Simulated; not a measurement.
# Cs2SnI6: response to strain and stress

Base system: Cs2SnI6 (space group Fm-3m, No. 225; a = 12.033 Å). Axes: x, y, z lie along the cube axes.

Strains are applied to the cell and any free atomic positions relax; under biaxial strain the out-of-plane vector relaxes too; under stress the whole cell relaxes.

The values are results of PBE (PAW, no spin-orbit coupling), earlier PAW set, not measurements.

Candidates:
(a) uniaxial stress, 0.5 GPa tension along x
(b) biaxial strain −1.64 %, plane normal [001], relaxed out of plane
(c) uniaxial strain ε_zz = +5.67 %

Notes on the quantities. energy relative to the base: free energy F.

Question: Order them by energy relative to the base, lowest first.

Answer: (b) biaxial strain −1.64 %, plane normal [001], relaxed out of plane (+0.9 meV/atom), (c) uniaxial strain ε_zz = +5.67 % (+4.1 meV/atom), (a) uniaxial stress, 0.5 GPa tension along x (+6.0 meV/atom)

Stability under load was not tested beyond the relaxation.
